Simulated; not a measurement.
Consider CsPbBr₃ in the cubic perovskite structure (space group Pm-3m, No. 221; a = 5.8722 Å).

It is then changed as follows: electron doping at 5.0×10^21 cm⁻³ (1.01 per cell), with a uniform compensating background at fixed cell and a 300 K Fermi–Dirac width.

Computed with DFT with PBEsol, PAW potentials and a 420 eV plane-wave cutoff, spin-orbit coupling left out.

Base, band edges from the VBM (valence, conduction): M -0.71, 2.00; R 0.00, 1.43; X -1.44, 2.50; Γ -2.05, 2.88 eV.

Q: Give the band edges at the high-symmetry points of the new zone, measured from its valence-band maximum.

A: 
```
point  valence edge (eV)  conduction edge (eV)
-----  -----------------  --------------------
Γ                  -2.49                  1.86
X                  -1.54                  2.64
M                  -0.75                  2.08
R                   0.00                  1.43
```

The valence and conduction bands are 1.43 eV apart, direct at R. The added electrons put the Fermi level 0.90 eV above the conduction-band minimum, so the doped cell is a metal and this separation is not a gap at the Fermi level.

Carriers are added with a uniform compensating background; total energy and stress of such cells depend on the potential's zero and are not compared; many-body gap narrowing is missing at this level. Spin-orbit coupling, missing from the scalar runs, can matter with Pb. Whether these cells are dynamically stable was not tested. Many cubic perovskites are stable only at high temperature; tilts and polar distortions were not tested. This is not the structure that CsPbBr3 has at room temperature and ambient pressure.
